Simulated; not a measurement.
A structure of Bi2Te3 on CdI2 (CdI2 octahedral (1T); the planes next to the gap being I below and Te above; layers strained to one cell) off equilibrium:

```
CELL_PARAMETERS angstrom
      4.24647     0.00000     0.00000
     -2.12323     3.67755     0.00000
      0.00000     0.00000    31.94000
ATOMIC_POSITIONS crystal
  I  0.66667 0.33333 0.28178
  Cd 0.00000 0.00000 0.33563
  I  0.33333 0.66667 0.38948
  Te 0.66667 0.33333 0.48654
  Bi 0.33333 0.66667 0.53976
  Te 0.00000 0.00000 0.60238
  Bi 0.66667 0.33333 0.66500
  Te 0.33333 0.66667 0.71822
```

Level of theory: PBE (plane waves to 420 eV, PAW). Spin–orbit coupling is left out. Its k-point mesh 9×9×1, Fermi–Dirac width 0.01 eV. A dipole correction is on.

Question: What forces act on the atoms (eV/Å, in the order given)?

Answer: 
```
atom     Fx     Fy      Fz
----  -----  -----  ------
I1    0.000  0.000  -0.172
Cd2   0.000  0.000  -0.040
I3    0.000  0.000  -0.032
Te4   0.000  0.000  -0.618
Bi5   0.000  0.000   0.164
Te6   0.000  0.000   0.005
Bi7   0.000  0.000  -0.102
Te8   0.000  0.000   0.795
```
